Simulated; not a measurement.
Base system: MoS2 in the 3R-MoS2 type structure (space group R3m, No. 160; layered, stacked along the Cartesian z axis).

```
CELL_PARAMETERS angstrom
      1.57655     0.91022     5.99710
     -1.57655     0.91022     5.99710
      0.00000    -1.82045     5.99710
ATOMIC_POSITIONS crystal
  Mo 0.00002 0.00002 0.00002
  S  0.75355 0.75355 0.75355
  S  0.57974 0.57974 0.57974
```

Cartesian axes are those of the cell as printed.

Computed with PBE-D3(BJ)/PAW, no SOC.

Strains are applied to the cell and any free atomic positions relax; under biaxial strain the out-of-plane vector relaxes too.

One change was made to it. Results:

```csv
quantity,base,after
smallest direct gap,1.77 eV,1.88 eV
energy relative to the base (free energy F),0 meV/atom,+3.9 meV/atom
gap character,"indirect, T → Γ–S₀ (56 % along)","indirect, T → Γ–S₀ (56 % along)"
```

Question: Which change produced these results?
(A) isotropic strain −1.37 %
(B) isotropic strain −1.00 %
(C) biaxial strain +4.24 %, plane normal [001], relaxed out of plane
(D) biaxial strain −1.86 %, plane normal [001], relaxed out of plane

Answer: B, isotropic strain −1.00 %. For comparison, the energy relative to the base in the other runs: biaxial strain +4.24 %, plane normal [001], relaxed out of plane gives +50 meV/atom; biaxial strain −1.86 %, plane normal [001], relaxed out of plane gives +11 meV/atom; isotropic strain −1.37 % gives +7.4 meV/atom.

Whether these cells are dynamically stable was not tested.
